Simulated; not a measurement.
Ru on the (0001) surface of wurtzite GaN (2x2 N adatom at H3; a constructed slab, bottom: 3 H on 4 bottom sites), one in a cell of 36 Å², started at the site 'over Ga at depth 1.1 Å #2'

Host crystal: wurtzite GaN, with a band gap (PBE, scalar-relativistic without spin-orbit coupling).

Calculation: PBE (plane waves to 420 eV, PAW).

Set-up: 45 atoms, 13.4 Å thick at the start with caps and adatoms under the adsorbate (thin: gaps and levels are the slab's own); mesh 4x4x1; 0.01 eV smearing; dipole correction on; 23 atoms held, the rest relaxed; no symmetry held; spin-polarised, ending with about 2.0 μB a cell; orders that need a larger cell were not tried, no spin-orbit, no U, no dispersion correction. At the end it is bonded to 3 Ga + N. In PBE it is, or lies within 0.03 eV of, the lowest of the starts that converged.

- energy of the end state, in which the adsorbate broke or entered a bond of the host, against an atom of hcp Ru: 31.2 kcal/mol
- gap of the slab on its k-mesh: 0.11 eV
- highest filled level below the top vacuum level: 4.37 eV
- change of the step from the bottom to the top vacuum level, against the clean slab: -0.78 eV
- energy released by relaxation: 3.32 eV
- height of the binding atom over the mean of the host atoms within 0.3 Å of the top one: 0.232 Å
- magnetic moment of the cell: 2.00 μB
- largest move of a host atom: 1.44 Å
- caution: the clean host was not checked against rearrangement in a larger or rattled cell
- caution: the host itself rearranges in this cell, so the energy holds part of a reconstruction
- note: in the relaxation the adsorbate left its starting site by 1.5 Å

A negative adsorption energy means that the adsorbate is more stable on the surface than in its reference.
